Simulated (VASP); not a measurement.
TaC: transverse stress against strain

TaC (rock salt, Fm-3m, 11.229 Å³/atom and stress up to 0.03 GPa in the relaxed cell, cube axes along x, y and z) under an equal strain ε along x and y, with z held. PBE in VASP (plane waves, PAW), 600 eV, 18×18×18 Γ-centred mesh, Methfessel-Paxton smearing 0.10 eV; ions are relaxed, or left where forces stay under 0.02 eV/Å, within the symmetry of each cell. Stress is positive for a compressed cell.

Here s stands for strain and y for stress zz.

```csv
strain (%),stress zz (GPa)
-3.00,?
-1.50,4.41
-1.00,2.98
-0.50,1.50
0.00,-0.03
0.50,-1.58
1.00,-3.09
1.50,-4.52
```

Task: Using a straight line, estimate the missing y at s = -3.00 from the other rows, showing the fit.

Result: Means: s 0, y -0.047. About the means, the sum of products is -21.005 and the sum of squares of s is 7.0000; the slope is their ratio. Least squares gives y = -0.047 - 3.0007·s. Residuals (row less fit): -0.044, 0.026, 0.047, 0.017, -0.033, -0.042, 0.028; standard error 0.042 (degrees of freedom: 5). The slope gives the elastic constant 2C12 = about 300 GPa. At the withheld row, y = -0.047 - 3.0007 × (-3.0) = 8.955 GPa. The calculation gives 8.54 GPa, 0.415 GPa below the prediction (3.2 % of the range of y in the table). The row lies outside the fitted rows, so this is an extrapolation. From the scatter of the fitted rows alone, a prediction at this place has a standard error of 0.065 GPa, so the miss is 6.4 times that.

A polynomial of degree 2 through the 12 other runs of the series gives 8.96 there. In a metal these values are sensitive to mesh and smearing; energies are taken to zero smearing, stresses follow the free energy. For TaC: the electron count is odd and the run is not spin-polarised, which forces a metal. Rows are the converged runs of the series near zero and its far end, less any whose ions stayed unrelaxed beside relaxed ones; series whose fitted rows scatter by over a few per cent of the range, as at a crossing or softening among them, aren't shown in this form. Most that stay on the fit to the last digits aren't either.
